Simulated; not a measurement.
The reference is a 12-atom supercell of TiS2 in the CdI2 type structure (space group P-3m1, No. 164; a = 3.3606 Å, c = 5.5224 Å; layered, stacked along the Cartesian z axis) at its relaxed geometry.

Method: PBE-D3(BJ) (PAW; 420 eV plane waves; no spin-orbit coupling).

Before the change:

- Pressure = 0.0 GPa
- Mean distance from the defect site to its nearest host atoms = 2.41 Å

Now apply this change: one Ti atom is replaced by Sc, atoms relaxed at fixed cell, starting from a slightly rattled geometry.

Tabulated Pauling electronegativity and covalent radius: Ti 1.54, 1.60 Å; Sc 1.36, 1.70 Å.

Problem. How does this affect the largest displacement of a host atom from its site in the perfect cell, pressure and mean distance from the defect site to its nearest host atoms?

Solution. The largest displacement of a host atom from its site in the perfect cell amounts to 0.08 Å; the pressure goes from zero to 2.2 GPa; the mean distance from the defect site to its nearest host atoms goes up by 0.08 Å, from 2.41 Å to 2.49 Å.

In so small a cell the defect repeats every few ångströms: this is an ordered compound, not a dilute defect. The final runs are not spin-polarised. The defect cell is not spin-polarised.
